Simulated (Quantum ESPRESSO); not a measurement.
**Short convergence ladders for AlSb (F-43m, 2 atoms in the cell)**

```
AlSb
1.0
   -3.06079     0.00000     3.06079
    0.00000     3.06079     3.06079
   -3.06079     3.06079     0.00000
Al Sb
1 1
Direct
  0.00000   0.00000   0.00000
  0.25000   0.25000   0.25000
```

Base method: PBE, SSSP 1.1.2 efficiency (PBE) pseudopotentials (plane waves; Quantum ESPRESSO).

Base settings: ecutwfc = 40 Ry; ecutrho = 320 Ry; occupations = smearing; smearing = fermi-dirac; degauss = 0.000734986 Ry; potentials = {Al: Al.pbe-n-kjpaw_psl.1.0.0.UPF, Sb: sb_pbe_v1.4.uspp.F.UPF}; K_POINTS = automatic 7 7 7 0 0 0; conv_thr = 1e-10 Ry.

Core times come from one kind of shared machine, to one figure; runs under 30 s give none.

**The force threshold of a relaxation**

On AlSb (R3m, 2 atoms in the cell): one atom moved by 0.15 angstrom.

In this ladder: calculation = relax; tprnfor = default; tstress = default.

The mesh stays at the base's, so the ladder's end is converged at best in this setting alone.

Only quantities that move along the ladder and can be compared are tabulated.

```csv
forc_conv_thr,largest force left (eV/Å),relaxation steps,core time / last (rough)
0.0078 Ry/bohr,0.0152,3,1.0
0.0019 Ry/bohr,0.0151,3,0.9
0.00078 Ry/bohr,0.0151,3,0.9
0.00019 Ry/bohr,0.0004,4,1
3.9e-05 Ry/bohr,0.0004,4,1
```

Coarsest forc_conv_thr that holds the largest force left within 0.01 eV/Å of the last step, with all finer ones: 0.00019 Ry/bohr; the step before is off by 0.015 eV/Å.

**The dielectric constant against shifted meshes**

In this ladder: occupations = fixed; smearing = default; degauss = default; nbnd = 13; ph.x.tr2_ph = 1e-14; ph.x.trans = false; ph.x.epsil = true; ph.x.zeu = true.

Only quantities that move along the ladder and can be compared are tabulated.

```csv
K_POINTS,largest Born charge (mean of the diagonal) (e),mean ε∞,core time / last (rough)
automatic 3 3 3 1 1 1,1.930,13.907,0.2
automatic 5 5 5 1 1 1,1.806,11.738,0.2
automatic 7 7 7 1 1 1,1.796,11.491,0.4
automatic 11 11 11 1 1 1,1.794,11.457,1
```

Coarsest K_POINTS that holds the largest Born charge (mean of the diagonal) within 0.05 e of the last step, with all finer ones: automatic 5 5 5 1 1 1, at about 0.2 of the last step's time; the step before is off by 0.14 e.

Coarsest K_POINTS that holds the mean ε∞ within 0.5 of the last step, with all finer ones: automatic 5 5 5 1 1 1, at about 0.2 of the last step's time; the step before is off by 2.5.

On the base run: the starting cell has typed, rounded lattice constants, without a prior relaxation at this level. Its lattice was rescaled by up to half a per cent.
